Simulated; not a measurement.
Pressure series in ZnGeP2

Start from ZnGeP2 in the chalcopyrite structure (space group I-42d, No. 122; a = 5.424 Å, c = 10.710 Å).

Cell and atoms are relaxed at each pressure.

All numbers come from PBEsol (PAW, scalar-relativistic without spin-orbit coupling).

| P (GPa) | V (Å³/atom) |
|---|---|
| -0.99 | 19.936 |
| 0.90 | 19.487 |
| 2.11 | 19.229 |
| 4.50 | 18.764 |
| 9.00 | 18.028 |
| 15.00 | 17.237 |
| 22.48 | 16.449 |
| 29.98 | 15.808 |

A third-order Birch–Murnaghan fit to these points gives V₀ = 19.69 Å³/atom, B₀ = 84 GPa and B₀′ = 4.4. At pressure 30 GPa the volume is 80.3 % of V₀.

Between the base and pressure 9 GPa the gap moves from 1.07 eV to 0.92 eV, a mean slope of -17 meV/GPa.

Load acts through the strain it causes; cell and atoms are relaxed under it. No phonon test of stability was made. No other phases were tried under pressure.
